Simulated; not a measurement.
Consider BaS in the rock salt structure (space group Fm-3m, No. 225).

```xyz
2
Lattice="0.0000 3.1657 3.1657 3.1657 0.0000 3.1657 3.1657 3.1657 0.0000" Properties=species:S:1:pos:R:3 pbc="T T T"
Ba     0.0000     0.0000     0.0000
S      3.1657     3.1657     3.1657
```

Cartesian axes are those of the cell as printed.

Calculations: PBEsol, no spin-orbit coupling.

For the base:

```
Item                                 Value
---------------------  -------------------
Valence-band top at Γ  0.00, 0.00, 0.00 eV
Band gap                           2.04 eV
Pressure                          0.01 GPa
```

The change: biaxial strain +0.83 %, plane normal [111], relaxed out of plane (Cartesian); in-plane vectors clamped, the third vector and the atoms free.

**Question.** What happens to the valence-band top at Γ?

**Answer.** The valence-band top at Γ (three highest levels, from the VBM) becomes 0.00, -0.04, -0.04 eV (base: 0.00, 0.00, 0.00 eV).

**Question.** What does the calculation give for the band gap after the change?

**Answer.** The band gap decreases by 0.01 eV (2.04 eV → 2.03 eV).

**Question.** What does the calculation give for the pressure after the change?

**Answer.** The pressure (mean of the normal stresses, compression positive) falls by 0.40 GPa, from 0.01 GPa to -0.39 GPa.

**Question.** What happens to the ratio −ε⊥/ε∥?

**Answer.** The ratio −ε⊥/ε∥ amounts to 0.96.

No phonon test of stability was made.
